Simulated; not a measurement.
Response to strain in Al2Cu

Consider Al2Cu (space group I4/mcm, No. 140).

```yaml
crystal:
  lattice:
    - [-3.02971, 3.02971, 2.43697]
    - [3.02971, -3.02971, 2.43697]
    - [3.02971, 3.02971, -2.43697]
  atoms:
    - { symbol: Al, position: [0.65828, 0.15828, 0.81655] }
    - { symbol: Al, position: [0.84172, 0.65828, 0.50000] }
    - { symbol: Al, position: [0.15828, 0.34172, 0.50000] }
    - { symbol: Al, position: [0.34172, 0.84172, 0.18345] }
    - { symbol: Cu, position: [0.25000, 0.25000, 0.00000] }
    - { symbol: Cu, position: [0.75000, 0.75000, 0.00000] }
```

Cartesian axes are those of the cell as printed.

Strains are applied to the cell and any free atomic positions relax; under biaxial strain the out-of-plane vector relaxes too.

The values are results of PBE, PAW, 420 eV (without spin-orbit coupling), earlier PAW set, not measurements.

Notes on the quantities. energy relative to the base: free energy F; pressure: mean of the normal stresses, compression positive.

| variant | energy relative to the base | pressure | shortest interatomic distance |
|---|---|---|---|
| base | 0 meV/atom | 0.0 GPa | 2.437 Å |
| biaxial strain −3.64 %, plane normal [001], relaxed out of plane | +25 meV/atom | 4.7 GPa | 2.525 Å |
| biaxial strain +0.91 %, plane normal [001], relaxed out of plane | +1.5 meV/atom | -1.1 GPa | 2.419 Å |
| uniaxial strain ε_xx = −0.81 % | +0.5 meV/atom | 0.8 GPa | 2.437 Å |

A biaxial case was relaxed in a doubled cell and then solved in the primitive one. Without a gap, meshes like the base's 12×12×12 leave anisotropic stresses uncertain by several tenths of a GPa, and small strain energies with them. Whether these cells are dynamically stable was not tested. The final runs are not spin-polarised.
